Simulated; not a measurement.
Take TiAl (space group P4/mmm, No. 123; a = 2.7970 Å, c = 4.0320 Å) as the base.

Perturbation: Eu takes the place of Al on all its sites, then cell and atoms are relaxed.

Levels (PAW, earlier PAW set): PBEsol (420 eV, no spin-orbit coupling); r2SCAN (500 eV, spin-orbit coupling left out).

The geometry is relaxed with PBEsol.

| Property | Result |
|---|---|
| PBEsol pressure | 0.0 GPa |
| PBEsol magnetic state | ferromagnetic |
| PBEsol largest site moment | 6.65 μB |

Question: How does going to r2SCAN change the pressure, magnetic state and largest site moment?

Answer: The pressure goes from zero to 4.2 GPa; the magnetic state is still ferromagnetic; the largest site moment grows by 0.14 μB to 6.79 μB.

The magnetic state is the one reached from the starting moments; the real material's order can differ, and small cells can't hold many antiferromagnetic ones. The state of the 4f shell was not checked for lower solutions. Single points use the geometry relaxed with PBEsol. Their cutoffs differ, which shifts pressures a little. Whether these cells are dynamically stable was not tested. As relaxed here, EuTi is a hypothetical phase, not in the database extracts checked. Spin-polarised in the final run: PBEsol EuTi and r2SCAN EuTi; the other runs are not.
